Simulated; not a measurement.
TaSi2: strain tensor (xx, yy, zz, yz, xz, xy) = (−0.10, −0.01, +0.48, +0.75, −0.38, −0.64) %

Start from TaSi₂ (space group P6_222, No. 180; a = 4.8039 Å, c = 6.6042 Å). Axes: x lies along a and z along c of the hexagonal cell.

Now apply this change: strain tensor (xx, yy, zz, yz, xz, xy) = (−0.10, −0.01, +0.48, +0.75, −0.38, −0.64) %; the atoms relax in the strained cell.

All numbers come from PBE/PAW, scalar-relativistic without spin-orbit coupling, earlier PAW set. Settings: 11×11×7 k-points, 0.05 eV Fermi–Dirac smearing.

The volume per atom increases by 0.05 Å³ to 14.72 Å³ and the space group becomes P1 (No. 1) (base: P6_222 (No. 180)). The shortest interatomic distance decreases by 0.002 Å to 2.566 Å and the energy increases by 3.2 meV/atom. The band gap is still zero and the largest internal atomic displacement amounts to 0.012 Å. The stress (xx, yy, zz, yz, xz, xy; compression positive) comes out as (0.0, -0.2, -2.0, -2.0, 1.0, 1.8) GPa (rough).

Without a gap, meshes like the base's 11×11×7 leave anisotropic stresses uncertain by several tenths of a GPa, and small strain energies with them. Stability against distortions was not tested. All final runs are without spin polarisation. An odd electron count without spin: TaSi2.
